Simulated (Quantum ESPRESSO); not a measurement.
Worked example: self-consistent single point of LaCuSeO (P4/nmm, 8 atoms in the cell) in Quantum ESPRESSO.

Computed with LDA (PZ), GBRV 1.5 ultrasoft (LDA) pseudopotentials (plane waves; Quantum ESPRESSO).

```
LaCuSeO
1.0
    4.06951     0.00000     0.00000
    0.00000     4.06951     0.00000
    0.00000     0.00000     8.82454
La Cu Se O
2 2 2 2
Direct
  0.00000   0.50000   0.85998
  0.50000   0.00000   0.14002
  0.50000   0.50000   0.50000
  0.00000   0.00000   0.50000
  0.00000   0.50000   0.33079
  0.50000   0.00000   0.66921
  0.50000   0.50000   0.00000
  0.00000   0.00000   0.00000
```

Reference input (self-consistent single point, DFT, PBEsol, plane waves, GBRV 1.5 ultrasoft (PBESOL) pseudopotentials): ecutwfc = 50 Ry; ecutrho = 400 Ry; occupations = fixed; K_POINTS = automatic 5 5 3 0 0 0; nbnd = 46; conv_thr = 1e-10 Ry. This run's input differs from it in these lines:

```diff
@@ -21,6 +21,6 @@
 ATOMIC_SPECIES
-La   138.9055  la_pbesol_v1.uspp.F.UPF
-Cu    63.5460  cu_pbesol_v1.2.uspp.F.UPF
-Se    78.9710  se_pbesol_v1.uspp.F.UPF
-O     15.9990  o_pbesol_v1.2.uspp.F.UPF
+La   138.9055  la_lda_v1.uspp.F.UPF
+Cu    63.5460  cu_lda_v1.2.uspp.F.UPF
+Se    78.9710  se_lda_v1.uspp.F.UPF
+O     15.9990  o_lda_v1.2.uspp.F.UPF
 ATOMIC_POSITIONS crystal
```

The program printed (abridged):

```
     Self-consistent Calculation

     iteration #  1     ecut=    50.00 Ry     beta= 0.70

     negative rho (up, down):  1.576E-01 0.000E+00

     total energy              =   -1161.40716430 Ry
     estimated scf accuracy    <       3.18986415 Ry

     iteration #  2     ecut=    50.00 Ry     beta= 0.70

     negative rho (up, down):  1.214E-02 0.000E+00

     total energy              =   -1139.66764926 Ry
     estimated scf accuracy    <     509.12143607 Ry

     iteration #  3     ecut=    50.00 Ry     beta= 0.70

     negative rho (up, down):  1.275E-02 0.000E+00

     total energy              =   -1163.41020148 Ry
     estimated scf accuracy    <       1.66537570 Ry

   [... 22 blocks of this kind left out ...]

     iteration # 26     ecut=    50.00 Ry     beta= 0.70

     negative rho (up, down):  1.206E-01 0.000E+00

     total energy              =   -1163.37684927 Ry
     estimated scf accuracy    <          5.4E-10 Ry

     iteration # 27     ecut=    50.00 Ry     beta= 0.70

     negative rho (up, down):  1.206E-01 0.000E+00
     End of self-consistent calculation

     highest occupied, lowest unoccupied level (ev):    10.8034   12.1835

!    total energy              =   -1163.37684927 Ry
     estimated scf accuracy    <          1.6E-11 Ry

     convergence has been achieved in  27 iterations

     negative rho (up, down):  1.206E-01 0.000E+00

     Forces acting on atoms (cartesian axes, Ry/au):

     atom    1 type  1   force =     0.00000000    0.00000000    0.01216780
     atom    2 type  1   force =     0.00000000    0.00000000   -0.01216780
     atom    3 type  2   force =     0.00000000    0.00000000    0.00000000
     atom    4 type  2   force =     0.00000000    0.00000000    0.00000000
     atom    5 type  3   force =     0.00000000    0.00000000    0.01373693
     atom    6 type  3   force =     0.00000000    0.00000000   -0.01373693
   [... lines left out ...]
     Total force =     0.025952     Total SCF correction =     0.000004
   [... lines left out ...]

     negative rho (up, down):  1.206E-01 0.000E+00
          total   stress  (Ry/bohr**3)                   (kbar)     P=      -70.40
  -0.00049348   0.00000000   0.00000000          -72.59        0.00        0.00
   0.00000000  -0.00049348   0.00000000            0.00      -72.59        0.00
   0.00000000   0.00000000  -0.00044871            0.00        0.00      -66.01

   JOB DONE.
```

The run converged in 27 iterations. Against the reference run the pressure goes from -4.19 to -7.04 GPa, the largest force goes from 0.191 to 0.353 eV/Å and the gap on the mesh goes from 1.416 to 1.380 eV. The full log also holds: “c_bands:  2 eigenvalues not converged”.

The starting cell comes from a database of computed structures (which also holds hypothetical and non-ambient phases and stackings), without a prior relaxation at this level. With a pressure of about -7 GPa the cell is away from its equilibrium volume at this level.

Cost on one core of a shared machine: roughly 4 min.
